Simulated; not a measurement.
```yaml
crystal:
  lattice:
    - [0.00000, 2.00389, 2.00389]
    - [2.00389, 0.00000, 2.00389]
    - [2.00389, 2.00389, 0.00000]
  atoms:
    - { symbol: Li, position: [0.00000, 0.00000, 0.00000] }
    - { symbol: F, position: [0.50000, 0.50000, 0.50000] }
```

Unless called populations, κ holds the coherence term between modes besides the Boltzmann populations.

Q: Estimate the lattice thermal conductivity at 300 K from the linearised phonon Boltzmann equation (three-phonon plus isotope scattering), PBEsol (third-order constants from a 128-atom supercell out to 4.7 Å, harmonic mesh 8×8×8, k mesh 8×8×8, scattering mesh 21×21×21).

A: κ = 16 W/(m K). The result is for a perfect infinite crystal and omits four-phonon processes.

Computed at 300 K against measurement: lattice thermal conductivity 16.5 computed, 17.6 measured W/(m K) (-6 %; Cormac Toher, Corey Oses, Jose J. Plata et al., Physical Review Materials (2017), arXiv:1611.05714).  

The PAW data sets were generated under PBE and serve the other functionals too.

The program is a code for electronic structure.
